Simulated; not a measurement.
**A computed series for GaN: response to strain**

Start from GaN in the wurtzite structure (space group P6_3mc, No. 186).

```
CELL_PARAMETERS angstrom
      3.21837     0.00000     0.00000
     -1.60918     2.78719     0.00000
      0.00000     0.00000     5.24320
ATOMIC_POSITIONS crystal
  Ga 0.33333 0.66667 0.00014
  Ga 0.66667 0.33333 0.50014
  N  0.33333 0.66667 0.37686
  N  0.66667 0.33333 0.87686
```

Cartesian axes are those of the cell as printed.

Strains are applied to the cell and any free atomic positions relax.

Computed with PBE (PAW; 420 eV plane waves; without spin-orbit coupling).

Notes on the quantities. pressure: mean of the normal stresses, compression positive.

```json
[
 {"variant": "base", "band gap": "1.71 eV", "pressure": "0.00 GPa", "electron mass": "0.14 mₑ along c, 0.16 mₑ across (at Γ)", "shortest interatomic distance": "1.967 Å"},
 {"variant": "uniaxial strain ε_xx = −3.00 %", "band gap": "1.75 eV", "pressure": "___", "electron mass": "0.15 mₑ along z, 0.17 mₑ across (at Γ)", "shortest interatomic distance": "___"},
 {"variant": "uniaxial strain ε_xx = −2.40 %", "band gap": "1.75 eV", "pressure": "4.39 GPa", "electron mass": "0.15 mₑ along z, 0.17 mₑ across (at Γ)", "shortest interatomic distance": "1.948 Å"},
 {"variant": "uniaxial strain ε_xx = −1.80 %", "band gap": "1.74 eV", "pressure": "3.25 GPa", "electron mass": "0.15 mₑ along z, 0.17 mₑ across (at Γ)", "shortest interatomic distance": "1.952 Å"},
 {"variant": "uniaxial strain ε_xx = −1.20 %", "band gap": "1.73 eV", "pressure": "2.13 GPa", "electron mass": "0.15 mₑ along z, 0.17 mₑ across (at Γ)", "shortest interatomic distance": "1.957 Å"},
 {"variant": "uniaxial strain ε_xx = −0.60 %", "band gap": "1.72 eV", "pressure": "1.05 GPa", "electron mass": "0.15 mₑ along z, 0.16 mₑ across (at Γ)", "shortest interatomic distance": "1.962 Å"}
]
```

Fill in the withheld entries from the trend.


- uniaxial strain ε_xx = −3.00 %, pressure: 5.57 GPa
- uniaxial strain ε_xx = −3.00 %, shortest interatomic distance: 1.943 Å

Masses are band curvatures over ±0.01 Å⁻¹ around the edge. Whether these cells are dynamically stable was not tested.
